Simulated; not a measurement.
Terminations of the (111) surface of fcc Ir, measured from the surface 'clean 1x1'. Atoms come from or go to: Ag: fcc Ag, Cr: bcc Cr, antiferromagnetic, I: ½ I2(g), Ir: fcc Ir, Li: bcc Li, Mn: fcc-type Mn, layered antiferromagnet, N: ½ N2(g), Re: hcp Re, Ta: bcc Ta, Te: trigonal Te, Zn: hcp Zn. ΔE is the energy of forming the row's surface from that one (negative: more stable at these reservoirs); the vacuum level's shift is aligned on the shared bottom. No zero-point or thermal terms. These are constructed structures in small cells; real faces may alloy, dewet or reconstruct in larger ones, and not all known structures of the face are among them. Slabs of about 11 Å, Fermi-Dirac smearing of 0.1 eV. Bottom of the slabs: a bare face, its two planes held. Relaxed from the named starts with such symmetry as they have, on meshes of like density; energies extrapolated to zero smearing; spin only where a row says so; no spin-orbit coupling, no U. Brackets mark spin-polarised runs, whose order is one that fits the cell. A dash marks a value that is undefined for that row (no clear gap, or no work function of a gapped slab) or was not read reliably on its mesh.

Calculation: PBE (plane waves to 420 eV, PAW).

```json
[
 {"surface": "a layer of Re in place of the third plane", "atoms added per 1x1": "-1 Ir, +1 Re", "ΔE per 1x1 (eV)": "(withheld)", "shift of the vacuum level (eV)": "0.09", "work function (eV)": "5.61"},
 {"surface": "a layer of Zn in place of the third plane", "atoms added per 1x1": "-1 Ir, +1 Zn", "ΔE per 1x1 (eV)": "-0.10", "shift of the vacuum level (eV)": "0.15", "work function (eV)": "5.60"},
 {"surface": "a layer of Mn in place of the third plane [spin, 1.5 μB a cell]", "atoms added per 1x1": "-1 Ir, +1 Mn", "ΔE per 1x1 (eV)": "(withheld)", "shift of the vacuum level (eV)": "0.01", "work function (eV)": "5.53"},
 {"surface": "a pseudomorphic layer of Ta in the host's stacking", "atoms added per 1x1": "+1 Ta", "ΔE per 1x1 (eV)": "0.04", "shift of the vacuum level (eV)": "-0.22", "work function (eV)": "5.30"},
 {"surface": "a layer of Cr in place of the third plane [spin start, no net moment]", "atoms added per 1x1": "+1 Cr, -1 Ir", "ΔE per 1x1 (eV)": "-0.16", "shift of the vacuum level (eV)": "0.05", "work function (eV)": "5.58"},
 {"surface": "(√3x√3)R30° layer of I, one a cell, on the site that continues the host's stacking", "atoms added per 1x1": "+0.333 I", "ΔE per 1x1 (eV)": "(withheld)", "shift of the vacuum level (eV)": "-1.51", "work function (eV)": "3.99"},
 {"surface": "a pseudomorphic layer of Re in the other hollow", "atoms added per 1x1": "+1 Re", "ΔE per 1x1 (eV)": "0.10", "shift of the vacuum level (eV)": "-0.08", "work function (eV)": "5.42"},
 {"surface": "(√3x√3)R30° layer of Li, one a cell, on the site that continues the host's stacking", "atoms added per 1x1": "+0.333 Li", "ΔE per 1x1 (eV)": "-0.39", "shift of the vacuum level (eV)": "-3.57", "work function (eV)": "1.93"},
 {"surface": "(√3x√3)R30° layer of Te, one a cell, on the site that continues the host's stacking", "atoms added per 1x1": "+0.333 Te", "ΔE per 1x1 (eV)": "(withheld)", "shift of the vacuum level (eV)": "-1.45", "work function (eV)": "4.05"},
 {"surface": "a layer of Ag in place of the second plane", "atoms added per 1x1": "+1 Ag, -1 Ir", "ΔE per 1x1 (eV)": "0.67", "shift of the vacuum level (eV)": "0.39", "work function (eV)": "5.89"},
 {"surface": "p(2x2) layer of Te, one a cell, on the site that continues the host's stacking", "atoms added per 1x1": "+0.25 Te", "ΔE per 1x1 (eV)": "-0.52", "shift of the vacuum level (eV)": "-1.31", "work function (eV)": "4.19"},
 {"surface": "(√3x√3)R30° layer of N, one a cell, on the site that continues the host's stacking", "atoms added per 1x1": "+0.333 N", "ΔE per 1x1 (eV)": "0.01", "shift of the vacuum level (eV)": "0.51", "work function (eV)": "6.02"}
]
```

Question: Some entries are withheld; supply them.

Answer: 
- a layer of Re in place of the third plane, ΔE per 1x1 (eV): -0.28
- a layer of Mn in place of the third plane [spin, 1.5 μB a cell], ΔE per 1x1 (eV): -0.13
- (√3x√3)R30° layer of I, one a cell, on the site that continues the host's stacking, ΔE per 1x1 (eV): -0.53
- (√3x√3)R30° layer of Te, one a cell, on the site that continues the host's stacking, ΔE per 1x1 (eV): -0.71
